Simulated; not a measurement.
Consider InSb in the rock salt structure (space group Fm-3m, No. 225; a = 6.0878 Å). Axes: x, y, z lie along the cube axes.

Calculations: r2SCAN, no spin-orbit coupling. Under biaxial strain the cell height along the plane normal is relaxed; under any other strain the whole strained cell is held fixed.

One change was made to it. Results:

| quantity | base | after |
|---|---|---|
| pressure | 0.0 GPa | 1.2 GPa |
| shortest interatomic distance | 3.044 Å | 2.975 Å |
| space group | Fm-3m (No. 225) | Immm (No. 71) |
| energy relative to the base (free energy F) | 0 meV/atom | +6.6 meV/atom |

Name the change that was made.
A. isotropic strain −1.11 %
B. strain (xx, yy, zz, yz, xz, xy) = (+1.78, +1.29, +0.81, −1.61, +0.84, +0.51) %
C. strain (xx, yy, zz, yz, xz, xy) = (−0.71, +0.36, −0.35, −0.08, +0.99, −0.87) %
D. biaxial strain −2.26 %, plane normal [110]
E. uniaxial strain ε_yy = −2.91 %

D, biaxial strain −2.26 %, plane normal [110]. For comparison, the energy relative to the base in the other runs: strain (xx, yy, zz, yz, xz, xy) = (−0.71, +0.36, −0.35, −0.08, +0.99, −0.87) % gives +1.3 meV/atom; isotropic strain −1.11 % gives +5.6 meV/atom; uniaxial strain ε_yy = −2.91 % gives +10 meV/atom; strain (xx, yy, zz, yz, xz, xy) = (+1.78, +1.29, +0.81, −1.61, +0.84, +0.51) % gives +8.1 meV/atom.

Each relaxation kept the symmetry of its starting cell; stability was not tested. At ambient pressure InSb takes the zinc blende structure, not rock salt.
